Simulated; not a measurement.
## CaF2 under a change: Ca on a F site (antisite), symmetric start

The parent structure is an 18-atom supercell of CaF2 in the fluorite structure (space group Fm-3m, No. 225; a = 5.421 Å) at its relaxed geometry.

Now apply this change: a neutral Ca on a F site (antisite), symmetric start, atoms relaxed at fixed cell.

Computed with PBEsol/PAW, spin-orbit coupling left out. k-mesh 5×4×5 (Γ-centred); smearing 0.01 eV (Fermi–Dirac).

```json
[
 {"quantity": "pressure", "base": "0.0 GPa", "changed": "7.8 GPa", "shift": "+7.8 GPa"},
 {"quantity": "gap of the supercell", "base": "7.25 eV", "changed": "zero", "shift": "–"},
 {"quantity": "total moment of the cell", "base": "–", "changed": "1.0 μB", "shift": "–"},
 {"quantity": "energy gained by relaxation", "base": "–", "changed": "4.99 eV", "shift": "–"}
]
```

Final structure:

```yaml
crystal:
  lattice:
    - [2.71029, 5.42058, 2.71029]
    - [2.71029, -5.42058, 2.71029]
    - [5.42058, 2.71029, -2.71029]
  atoms:
    - { symbol: Ca, position: [0.08870, 0.47480, 0.66667] }
    - { symbol: Ca, position: [0.97710, 0.00002, 0.01799] }
    - { symbol: Ca, position: [0.32843, 0.00002, 0.31534] }
    - { symbol: Ca, position: [0.71840, 0.09433, 0.66667] }
    - { symbol: Ca, position: [0.47508, 0.45241, 0.08642] }
    - { symbol: Ca, position: [0.89483, 0.45241, 0.24691] }
    - { symbol: Ca, position: [0.55800, 0.65949, 0.66667] }
    - { symbol: F, position: [0.35475, 0.09886, 0.97964] }
    - { symbol: F, position: [0.66772, 0.09886, 0.35370] }
    - { symbol: F, position: [0.07359, 0.08950, 0.66667] }
    - { symbol: F, position: [0.87353, 0.64463, 0.00383] }
    - { symbol: F, position: [0.21070, 0.64463, 0.32950] }
    - { symbol: F, position: [0.32629, 0.81620, 0.66667] }
    - { symbol: F, position: [0.23290, 0.43641, 0.91573] }
    - { symbol: F, position: [0.48196, 0.43641, 0.41761] }
    - { symbol: F, position: [0.73235, 0.43841, 0.66667] }
    - { symbol: F, position: [0.61004, 0.83130, 0.95225] }
    - { symbol: F, position: [0.89562, 0.83130, 0.38109] }
```

Other spin states of the defect cell were not ruled out. The cell is small, so the values are those of an ordered compound at a high defect concentration; dilute-limit values will differ. The mesh was chosen for an insulator and is coarse for the gapless case. The defect started on the symmetric site and kept its symmetry, so it may sit on a saddle. The defect cell is spin-polarised and ends with 1.0 μB.
